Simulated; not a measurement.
## (In,Cd)(P,S): CdIn₇P₇S

A 32-atom cell of (In,Cd)(P,S) started in the zinc blende structure, site fractions In 0.875, Cd 0.125, P 0.875, S 0.125, short-range order -0.05 among the nearest mixed sites of the first mixed sublattice (0 is random, a negative value favours unlike neighbours), space group P1 at the end.

The mixing enthalpy is taken against the end members in the zinc blende type (which need not be the stable form of CdS), relaxed in the same cell and mesh.

The numbers are results of PBE (plane waves to 420 eV, PAW), not measurements. No spin–orbit coupling; PBE gaps are too small against experiment. Its k-point mesh 3×3×3, Fermi–Dirac width 0.01 eV.

- volume per atom: 26.53 Å³
- In–P bonds (within 1.22 times the sum of covalent radii): 2.568 Å on average, from 2.512 to 2.618 (48)
- Cd–P bonds (within 1.22 times the sum of covalent radii): 2.575 Å on average, from 2.549 to 2.593 (8)
- In–S bonds (within 1.22 times the sum of covalent radii): 2.687 Å on average, from 2.635 to 2.731 (8)
- mixing enthalpy per site of the first mixed sublattice: 69 meV
- departure of the mean lattice parameter from Vegard's line: +0.2 %
- PBE gap over the mesh and listed points off it: 0.21 eV

```
CELL_PARAMETERS angstrom
     -5.97236     5.97032     5.95809
      5.97133    -5.97075     5.95748
      5.96821     5.96660    -5.95852
ATOMIC_POSITIONS crystal
  In 0.00132 0.24940 0.75101
  In 0.99714 0.49666 0.49898
  Cd 0.99989 0.75061 0.25013
  In 0.24143 0.99497 0.74129
  In 0.01176 0.99730 0.99716
  In 0.25075 0.24826 0.50146
  In 0.24922 0.50255 0.25361
  In 0.48886 0.74058 0.73665
  In 0.24483 0.74834 0.99829
  In 0.49557 0.99709 0.49982
  In 0.50338 0.25208 0.26272
  In 0.75326 0.50152 0.74756
  In 0.50273 0.51666 0.00393
  Cd 0.74890 0.75022 0.49700
  In 0.74857 0.99361 0.25808
  In 0.76146 0.25918 0.00265
  P  0.24791 0.49971 0.00106
  P  0.24998 0.75151 0.75167
  P  0.25041 0.00128 0.50044
  S  0.50293 0.25197 0.00251
  P  0.24991 0.25122 0.25097
  P  0.50183 0.50007 0.74950
  P  0.50111 0.75117 0.49916
  S  0.74897 0.99879 0.99821
  P  0.49742 0.99747 0.24713
  P  0.74866 0.24818 0.74779
  P  0.75158 0.50225 0.49929
  P  0.99782 0.74786 0.99975
  P  0.75255 0.74876 0.25003
  P  0.99899 0.00110 0.74889
  P  0.00046 0.24866 0.49977
  P  0.00037 0.50096 0.25350
```
